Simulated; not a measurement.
## Effective masses and thermopower of GaP under load (space group I-4m2)

Consider the following.

```
GaP
1.0
    0.00000     2.74710     2.69425
    2.74710     0.00000     2.69425
    2.74710     2.74710     0.00000
Ga P
1 1
Direct
  0.00000   0.00000   0.00000
  0.25000   0.25000   0.25000
```

Computed with PBE with spin-orbit coupling, rigid bands (plane waves, PAW). Condition of this run: biaxial stress in (001) of -1.4 GPa (compression positive) (the target of the relaxation). Geometry: cell and atoms relaxed with PBEsol, then loaded as said.

```json
{
 "band_gap": "1.41 eV",
 "electron conductivity mass (300 K, dilute)": "0.25 (x), 0.25 (y), 1.08 (z) mₑ",
 "hole conductivity mass (300 K, dilute)": "0.46 (x), 0.46 (y), 0.36 (z) mₑ",
 "effective density of states N_c (300 K)": "1.2e19 cm⁻³",
 "effective density of states N_v (300 K)": "7.8e18 cm⁻³",
 "density_of_states_mass_electrons": "0.62 mₑ",
 "density_of_states_mass_holes": "0.46 mₑ",
 "Seebeck coefficient, n-type 1e19 cm⁻³, 300 K": "-242 μV/K",
 "Seebeck coefficient, p-type 1e19 cm⁻³, 300 K": "267 μV/K",
 "best p-type power factor at 300 K for τ = 10 fs (best axis; densities from 1e16 to 1e21 cm⁻³ tried, whether or not they can be reached)": "13.3 μW/(cm·K²) at 3e20 cm⁻³"
}
```

Rigid bands; masses and Seebeck coefficients take one relaxation time τ for all states and one kind of carrier; polarons and phonon drag are left out. Geometry: cell and atoms relaxed with PBEsol.
